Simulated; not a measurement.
WC, response to strain

Take WC (space group P-6m2, No. 187; relaxed with 0.1 eV smearing) as the base.

```
WC
1.0
    2.89911     0.00000     0.00000
   -1.44955     2.51070     0.00000
    0.00000     0.00000     2.82680
W C
1 1
Direct
  0.00000   0.00000   0.00000
  0.33333   0.66667   0.50000
```

Cartesian axes are those of the cell as printed.

Strains are applied to the cell and any free atomic positions relax; under biaxial strain the out-of-plane vector relaxes too.

Level of theory: PBEsol, PAW, 420 eV (scalar-relativistic without spin-orbit coupling).

Candidates:
(a) biaxial strain +0.50 %, plane normal [001], relaxed out of plane
(b) biaxial strain +2.50 %, plane normal [001], relaxed out of plane
(c) biaxial strain +1.00 %, plane normal [001], relaxed out of plane
(d) biaxial strain −2.00 %, plane normal [001], relaxed out of plane
(e) biaxial strain +2.00 %, plane normal [001], relaxed out of plane

Notes on the quantities. in-plane stress: mean in-plane stress (compression positive).

Q: Order them by in-plane stress, lowest first.

A: (b) biaxial strain +2.50 %, plane normal [001], relaxed out of plane (-20.4 GPa), (e) biaxial strain +2.00 %, plane normal [001], relaxed out of plane (-16.6 GPa), (c) biaxial strain +1.00 %, plane normal [001], relaxed out of plane (-8.7 GPa), (a) biaxial strain +0.50 %, plane normal [001], relaxed out of plane (-4.4 GPa), (d) biaxial strain −2.00 %, plane normal [001], relaxed out of plane (+19.8 GPa)

Stability against distortions was not tested. The final runs are not spin-polarised.
